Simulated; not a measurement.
Base system: ZrS2 in the CdI2 type structure (space group P-3m1, No. 164; a = 3.635 Å, c = 5.720 Å; layered, stacked along the Cartesian z axis). Axes: x lies along a and z along c of the hexagonal cell.

Method: PBE-D3(BJ), PAW, 420 eV (no spin-orbit coupling).

One thing is altered: uniaxial strain ε_xx = +1.92 %, all other strain components held at zero; the atoms relax in the strained cell.

Q: Predict the stress tensor and what it implies for the stiffness.

A: Stress of the strained cell less that of the base (GPa, compression positive):
```
  -2.49    0.00    0.00
   0.00   -0.50    0.07
   0.00    0.07   -0.16
```

Then −Δσ_ii/ε with ε = 0.0192 gives secant stiffness values (nonlinear terms included at this strain): C11 ≈ 130 GPa and C12 ≈ 26 GPa.

Stability against distortions was not tested.
